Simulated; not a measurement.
## Response to strain in Pm-3n SrB3C3

The reference is SrB3C3 (space group Pm-3n, No. 223; a = 4.8791 Å; a boron–carbon clathrate, synthesised at high pressure and here relaxed at zero pressure). Axes: x, y, z lie along the cube axes.

Strains are applied to the cell and any free atomic positions relax; under stress the whole cell relaxes.

Level of theory: Kohn–Sham DFT with the PBE functional, run with PAW and 420 eV plane waves, no spin-orbit coupling.

Notes on the quantities. energy relative to the base: free energy F.

```csv
variant,energy relative to the base,volume per atom,space group
base,0 meV/atom,8.30 Å³,Pm-3n (No. 223)
isotropic strain +0.95 %,+4.6 meV/atom,8.54 Å³,Pm-3n (No. 223)
uniaxial strain ε_xx = −1.74 %,+3.0 meV/atom,8.15 Å³,P4_2/mmc (No. 131)
"uniaxial stress, 8 GPa compression along z",+4.5 meV/atom,8.20 Å³,P4_2/mmc (No. 131)
"uniaxial stress, 1 GPa tension along x",+0.1 meV/atom,8.31 Å³,P4_2/mmc (No. 131)
```

Without a gap, meshes like the base's 8×8×8 leave anisotropic stresses uncertain by several tenths of a GPa, and small strain energies with them. Beyond what the load breaks, stability against distortions was not tested. All final runs are without spin polarisation.
